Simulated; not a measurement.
Consider MgSe in the wurtzite structure (space group P6_3mc, No. 186; a cell from a computed database, its experimental status unchecked).

```
CELL_PARAMETERS angstrom
      4.25732     0.00000     0.00000
     -2.12866     3.68695     0.00000
      0.00000     0.00000     6.86377
ATOMIC_POSITIONS crystal
  Mg 0.66667 0.33333 0.49802
  Mg 0.33333 0.66667 0.99802
  Se 0.66667 0.33333 0.87698
  Se 0.33333 0.66667 0.37698
```

Cartesian axes are those of the cell as printed.

All numbers come from Kohn–Sham DFT with the PBE functional, run with PAW and 420 eV plane waves, spin-orbit coupling left out, earlier PAW set.

Now apply this change: the cell is scaled by 0.9842 in all directions; the atoms relax in the strained cell.

**Question.** Predict the stress tensor and what it implies for the stiffness.

**Answer.** Stress of the strained cell less that of the base (GPa, compression positive):
```
   2.39    0.00    0.00
   0.00    2.39    0.00
   0.00    0.00    2.31
```

Then B = −ΔP/(ΔV/V₀) with ΔV/V₀ = -0.0467 gives secant stiffness values (nonlinear terms included at this strain): B (at held cell shape, above the free-shape value) ≈ 51 GPa.

As a check, the harmonic strain energy −½ V₀ Δσ:ε is 9.4 meV/atom; the computed energy rise is 8.9 meV/atom.

Whether these cells are dynamically stable was not tested. This is not the structure that MgSe has at room temperature and ambient pressure.
